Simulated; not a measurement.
Take P (space group Cmce, No. 64; a = 3.3510 Å, b = 9.8876 Å, c = 3.8192 Å; layered, stacked along the Cartesian y axis; relaxed with 0.1 eV smearing) as the base. This is black phosphorus as this level relaxes it: far too short along c and metallic, whereas the real crystal is a semiconductor. Axes: x, y, z lie along a, b, c of the conventional cell.

Level of theory: PBEsol-D3(BJ) (PAW, no spin-orbit coupling), earlier PAW set.

Strains are applied to the cell and any free atomic positions relax.

One change was made to it. Results:

The energy increases by 38 meV/atom; the largest internal atomic displacement amounts to 0.067 Å.

Task: Which of these changes matches the shifts?
(A) tensor shear ε_xy = +3.14 %
(B) isotropic strain −3.81 %
(C) uniaxial strain ε_yy = −1.34 %
(D) tensor shear ε_yz = +1.96 %

Result: B, isotropic strain −3.81 %. For comparison, the energy relative to the base in the other runs: tensor shear ε_yz = +1.96 % gives +1.6 meV/atom; tensor shear ε_xy = +3.14 % gives +3.5 meV/atom; uniaxial strain ε_yy = −1.34 % gives +1.0 meV/atom.

Whether these cells are dynamically stable was not tested.
